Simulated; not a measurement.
A structure of Ag-slab on cBN(111), H below, bare-slab (a run towards one local minimum of the spacing) (the planes next to the gap being B below and Ag above; layers strained to one cell) off equilibrium:

```
CELL_PARAMETERS angstrom
      5.09345     0.00000     0.00000
     -2.54673     4.41106     0.00000
      0.00000     0.00000    33.07800
ATOMIC_POSITIONS crystal
  N  0.16667 0.33333 0.30383
  N  0.16667 0.83333 0.30383
  N  0.66667 0.33333 0.30383
  N  0.66667 0.83333 0.30383
  B  0.33333 0.16667 0.31983
  B  0.33333 0.66667 0.31983
  B  0.83333 0.16667 0.31983
  B  0.83333 0.66667 0.31983
  N  0.33333 0.16667 0.36730
  N  0.33333 0.66667 0.36730
  N  0.83333 0.16667 0.36730
  N  0.83333 0.66667 0.36730
  B  0.00000 0.00000 0.38330
  B  0.00000 0.50000 0.38330
  B  0.50000 0.00000 0.38330
  B  0.50000 0.50000 0.38330
  N  0.00000 0.00000 0.43077
  N  0.00000 0.50000 0.43077
  N  0.50000 0.00000 0.43077
  N  0.50000 0.50000 0.43077
  B  0.16667 0.33333 0.44677
  B  0.16667 0.83333 0.44677
  B  0.66667 0.33333 0.44677
  B  0.66667 0.83333 0.44677
  H  0.16667 0.33333 0.27208
  H  0.16667 0.83333 0.27208
  H  0.66667 0.33333 0.27208
  H  0.66667 0.83333 0.27208
  Ag 0.33333 0.33333 0.51480
  Ag 0.66667 0.00000 0.51480
  Ag 0.00000 0.66667 0.51480
  Ag 0.66667 0.66667 0.58583
  Ag 0.00000 0.33333 0.58583
  Ag 0.33333 0.00000 0.58583
  Ag 0.66667 0.33333 0.65687
  Ag 0.00000 0.00000 0.65687
  Ag 0.33333 0.66667 0.65687
  Ag 0.33333 0.33333 0.72791
  Ag 0.66667 0.00000 0.72791
  Ag 0.00000 0.66667 0.72791
```

Method: PBE+D3(BJ) (plane waves to 420 eV, PAW). Spin–orbit coupling is left out. Its k-point mesh 8×8×1, Fermi–Dirac width 0.05 eV. A dipole correction is on.

### Question
What forces act on the atoms (eV/Å, in the order given)?

### Answer
```json
[
 {"atom": "N1", "Fx": "-0.001", "Fy": "0.000", "Fz": "0.399"},
 {"atom": "N2", "Fx": "0.000", "Fy": "0.001", "Fz": "0.399"},
 {"atom": "N3", "Fx": "0.000", "Fy": "0.000", "Fz": "0.395"},
 {"atom": "N4", "Fx": "0.001", "Fy": "0.000", "Fz": "0.399"},
 {"atom": "B5", "Fx": "0.002", "Fy": "0.006", "Fz": "0.069"},
 {"atom": "B6", "Fx": "0.000", "Fy": "0.000", "Fz": "0.068"},
 {"atom": "B7", "Fx": "-0.006", "Fy": "-0.001", "Fz": "0.069"},
 {"atom": "B8", "Fx": "0.004", "Fy": "-0.004", "Fz": "0.069"},
 {"atom": "N9", "Fx": "0.003", "Fy": "0.005", "Fz": "-0.830"},
 {"atom": "N10", "Fx": "0.000", "Fy": "0.000", "Fz": "-0.805"},
 {"atom": "N11", "Fx": "-0.006", "Fy": "0.000", "Fz": "-0.830"},
 {"atom": "N12", "Fx": "0.003", "Fy": "-0.005", "Fz": "-0.830"},
 {"atom": "B13", "Fx": "0.000", "Fy": "0.000", "Fz": "0.659"},
 {"atom": "B14", "Fx": "0.025", "Fy": "-0.025", "Fz": "0.581"},
 {"atom": "B15", "Fx": "-0.034", "Fy": "-0.009", "Fz": "0.581"},
 {"atom": "B16", "Fx": "0.009", "Fy": "0.034", "Fz": "0.581"},
 {"atom": "N17", "Fx": "0.000", "Fy": "0.000", "Fz": "-0.135"},
 {"atom": "N18", "Fx": "0.076", "Fy": "-0.081", "Fz": "-0.152"},
 {"atom": "N19", "Fx": "-0.108", "Fy": "-0.025", "Fz": "-0.152"},
 {"atom": "N20", "Fx": "0.032", "Fy": "0.106", "Fz": "-0.152"},
 {"atom": "B21", "Fx": "0.152", "Fy": "-0.134", "Fz": "0.132"},
 {"atom": "B22", "Fx": "-0.192", "Fy": "-0.065", "Fz": "0.132"},
 {"atom": "B23", "Fx": "0.000", "Fy": "0.000", "Fz": "0.237"},
 {"atom": "B24", "Fx": "0.040", "Fy": "0.198", "Fz": "0.132"},
 {"atom": "H25", "Fx": "0.000", "Fy": "0.000", "Fz": "0.184"},
 {"atom": "H26", "Fx": "0.000", "Fy": "0.000", "Fz": "0.184"},
 {"atom": "H27", "Fx": "0.000", "Fy": "0.000", "Fz": "0.184"},
 {"atom": "H28", "Fx": "0.000", "Fy": "0.000", "Fz": "0.184"},
 {"atom": "Ag29", "Fx": "-0.124", "Fy": "-0.021", "Fz": "-0.561"},
 {"atom": "Ag30", "Fx": "0.080", "Fy": "-0.097", "Fz": "-0.561"},
 {"atom": "Ag31", "Fx": "0.044", "Fy": "0.118", "Fz": "-0.561"},
 {"atom": "Ag32", "Fx": "0.011", "Fy": "-0.035", "Fz": "0.143"},
 {"atom": "Ag33", "Fx": "-0.036", "Fy": "0.008", "Fz": "0.143"},
 {"atom": "Ag34", "Fx": "0.025", "Fy": "0.027", "Fz": "0.143"},
 {"atom": "Ag35", "Fx": "0.000", "Fy": "0.000", "Fz": "-0.055"},
 {"atom": "Ag36", "Fx": "0.000", "Fy": "0.000", "Fz": "-0.069"},
 {"atom": "Ag37", "Fx": "0.000", "Fy": "0.000", "Fz": "-0.064"},
 {"atom": "Ag38", "Fx": "-0.011", "Fy": "0.001", "Fz": "-0.102"},
 {"atom": "Ag39", "Fx": "0.005", "Fy": "-0.010", "Fz": "-0.102"},
 {"atom": "Ag40", "Fx": "0.006", "Fy": "0.009", "Fz": "-0.102"}
]
```
